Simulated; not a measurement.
An unnamed-code run: Ca2FeH6; r2SCAN in the unnamed code (plane waves to 500 eV, PAW, no spin-orbit coupling).

Input:

Unnamed-code input:
```yaml
crystal:
  lattice:
    - [0, 3.490565749, 3.490565749]
    - [3.490565749, 0, 3.490565749]
    - [3.490565749, 3.490565749, 0]
  atoms:
    - { symbol: Ca, position: [0.25, 0.25, 0.25] }
    - { symbol: Ca, position: [0.75, 0.75, 0.75] }
    - { symbol: Fe, position: [0, 0, 0] }
    - { symbol: H, position: [0.7717027786, 0.2282972214, 0.2282972214] }
    - { symbol: H, position: [0.2282972214, 0.7717027786, 0.7717027786] }
    - { symbol: H, position: [0.2282972214, 0.7717027786, 0.2282972214] }
    - { symbol: H, position: [0.7717027786, 0.2282972214, 0.7717027786] }
    - { symbol: H, position: [0.2282972214, 0.2282972214, 0.7717027786] }
    - { symbol: H, position: [0.7717027786, 0.7717027786, 0.2282972214] }
basis: { ecutwfc: 500, ecutrho_ratio: 4, xc_grid: 4, fft_grid_basis: typed }
kpoints: { mp_grid: { grid: [8, 8, 8] } }
hamiltonian:
  xc: r2scan
  dispersion: none
  pseudopotentials: { kind: paw }
scf: { occupations: { method: fermi_dirac, width: 0.05 }, convergence: { dr2_threshold: 0.0000000009 } }
output: { forces: true, stress: true }
```

Output:

```
WARN dft: RAYON_NUM_THREADS=1 ignored (pool sized by the plan → 1); use --threads N
Pseudopotentials: kind: paw
Pseudopotential: Ca, paw, valence charge 10
Pseudopotential: Fe, paw, valence charge 16
Pseudopotential: H, paw, valence charge 1
Functional definition: r2SCAN
Crystal: 9 atoms, lattice volume = 85.058 Å³
Basis set: ecut = 500 eV, 2109 PW (Γ), exchange–correlation on 160×160×160 points (64 copies of the dense FFT grid, shifted against one another)
Bands: 30, of which v1, the nominal top of the filled ones, is band 21 counted from 1 (20 counted from 0)
Symmetry: 48 space group operations
Space group: Fm-3m (ITA 225), of the structure as read, at distance tolerance 4.4e-5 Å
k-points: 29 of 512
PAW frozen core: Ca, regenerated for the run's functional
PAW frozen core: Fe, regenerated for the run's functional
Initial density: superposition of atomic densities (neutral atoms: chi_scale 0, normalization atom), corrected by the library's trained network
Initial wavefunctions: pseudopotential atomic-orbital guess
Eigensolver: davidson
Functional: x = r2scan, c = r2scan; τ floored in thin density (d = 2e-4 eV/Å³)
SCF iter   1: F=—  HF=-8230.229306 eV  |F-HF|=—  |Δ(HF+E_count)|=         —  Δρ=1.24e-2  dr2=1.16e-1  dr2_τ=1.34e-1  ethr=1.77e-3  ⟨swp⟩=7.8  Hψ=4657  notcnv=0  defer=16
all-band conjugate gradients solve this SCF's bands
preconditioner: auto → none
SCF iter   2: F=—  HF=-8230.436487 eV  |F-HF|=—  |Δ(HF+E_count)|=   2.07e-1  Δρ=2.97e-2  dr2=7.74e-1  dr2_τ=1.02e-2  ethr=2.75e-4  ⟨swp⟩=3.1  Hψ=1881  notcnv=0  defer=73  recentre
SCF iter   3: F=—  HF=-8230.366532 eV  |F-HF|=—  |Δ(HF+E_count)|=   7.00e-2  Δρ=1.20e-2  dr2=9.72e-2  dr2_τ=1.65e-3  ethr=2.75e-4  ⟨swp⟩=3.3  Hψ=1422  notcnv=0  defer=73
SCF iter   4: F=—  HF=-8230.361101 eV  |F-HF|=—  |Δ(HF+E_count)|=   5.43e-3  Δρ=7.32e-3  dr2=1.59e-2  dr2_τ=1.33e-3  ethr=2.32e-4  ⟨swp⟩=2.1  Hψ=1293  notcnv=0  defer=73
SCF iter   5: F=—  HF=-8230.366717 eV  |F-HF|=—  |Δ(HF+E_count)|=   5.62e-3  Δρ=2.18e-3  dr2=2.45e-3  dr2_τ=1.48e-4  ethr=3.78e-5  ⟨swp⟩=2.9  Hψ=1458  notcnv=0  defer=73
SCF iter   6: F=—  HF=-8230.366816 eV  |F-HF|=—  |Δ(HF+E_count)|=   9.83e-5  Δρ=2.81e-4  dr2=2.34e-5  dr2_τ=4.70e-6  ethr=5.84e-6  ⟨swp⟩=2.0  Hψ=895  notcnv=0  defer=73
SCF iter   7: F=—  HF=-8230.366832 eV  |F-HF|=—  |Δ(HF+E_count)|=   1.65e-5  Δρ=1.08e-4  dr2=7.79e-6  dr2_τ=1.26e-7  ethr=5.57e-8  ⟨swp⟩=3.0  Hψ=1397  notcnv=0  defer=73
SCF iter   8: F=—  HF=-8230.366830 eV  |F-HF|=—  |Δ(HF+E_count)|=   2.24e-6  Δρ=2.96e-5  dr2=5.95e-7  dr2_τ=1.04e-8  ethr=1.85e-8  ⟨swp⟩=2.0  Hψ=883  notcnv=0  defer=73
SCF iter   9: F=—  HF=-8230.366827 eV  |F-HF|=—  |Δ(HF+E_count)|=   2.72e-6  Δρ=2.13e-6  dr2=1.91e-9  dr2_τ=1.14e-10  ethr=1.42e-9  ⟨swp⟩=2.0  Hψ=1256  notcnv=0  defer=73
SCF iter  10: F=-8230.366827 eV  HF=-8230.366827 eV  |F-HF|=2.73e-11  |Δ(HF+E_count)|=   1.10e-9  Δρ=4.97e-7  dr2=1.09e-10  dr2_τ=7.70e-12  ethr=2.14e-12  ⟨swp⟩=4.4  Hψ=2802  notcnv=0
SCF 1 converged in 10 iterations: F = -8230.366827 eV  dr2 = 1.09e-10
SCF converged after 10 iterations
Free energy (F): -8230.366827 eV
Harris-Foulkes:  -8230.366827 eV  (|F-HF|=2.73e-11)
Internal energy: -8230.366827 eV  (E = F + TS)
E sigma→0 (E₀):  -8230.366827 eV
Fermi energy:    7.871106 eV
--- Per-component energies (eV) ---
  E_band       = -682.713373
  E_kinetic    = 1000.249700
  E_local      = -4935.243081  (includes V_loc(G=0)·N_el)
  E_nonlocal   = 346.592519
  E_hartree    = 1973.076252
  E_xc         = -447.360718
  E_vxc        = -640.694027  (∫ρ·V_xc dr)
  E_paw        = -3104.361487  (= ΣΔE_a)
  E_vpaw       = -439.103134  (= ΣTr[D̂ρ^β])
  E_aug_tail   = -0.002096  (compensation charges beyond the density's cutoff)
  E_vtau       = 39.334282  (kinetic-family band-sum trace: ∫τ·v_τ [+ j·A + Jᵃ·Aᵃ] dr)
  E_ewald      = -3062.587112
  E_core_change = -0.730805  (= ΣΔE_core)
  E_smearing   = -0.000000  (= −TS)
  E_closure    = -0.000000  (closes the sum)
  Σ components = -8230.366827   (vs F -8230.366827, Δ=0.00e0)
  [band-id]    e_kinetic+e_local+e_nonlocal+2·e_hartree+e_vxc+e_vpaw+e_augmentation_tail+e_vtau = -682.713332   (vs E_band -682.713373, Δ=4.09e-5)
--- Forces (eV/Å), atoms counted from 1 ---
  atom   1  Ca     0.00000000     0.00000000    -0.00000000
  atom   2  Ca    -0.00000000     0.00000000    -0.00000000
  atom   3  Fe    -0.00000000     0.00000000    -0.00000000
  atom   4  H     -0.00092920     0.00000000     0.00000000
  atom   5  H      0.00092920    -0.00000000    -0.00000000
  atom   6  H     -0.00000000    -0.00092920    -0.00000000
  atom   7  H      0.00000000     0.00092920     0.00000000
  atom   8  H     -0.00000000    -0.00000000    -0.00092920
  atom   9  H      0.00000000    -0.00000000     0.00092920
  max |Σ_I F_I| component: 7.68e-18 eV/Å
--- Stress (GPa, compression-positive) ---
        0.000384       0.000000       0.000000
        0.000000       0.000384       0.000000
        0.000000      -0.000000       0.000384
  P = ⅓ Tr σ = 0.0004 GPa (0.004 kbar)
  The stress holds the Pulay correction. Without it, at fixed plane waves, as pw.x and ABINIT print it: P = -0.0698 GPa
  The stress includes an estimate of the error left by incomplete SCF convergence (largest component -0.0000 GPa).
--- Band table ---
  band table: none
```

Whether these cells are dynamically stable was not tested. Starting moments died away, wholly or in part, for the base; another magnetic solution may exist. The final runs are not spin-polarised. The cell is Ca₂FeH₆ (space group Fm-3m, No. 225; non-magnetic; a cell from a computed database, its experimental status unchecked).
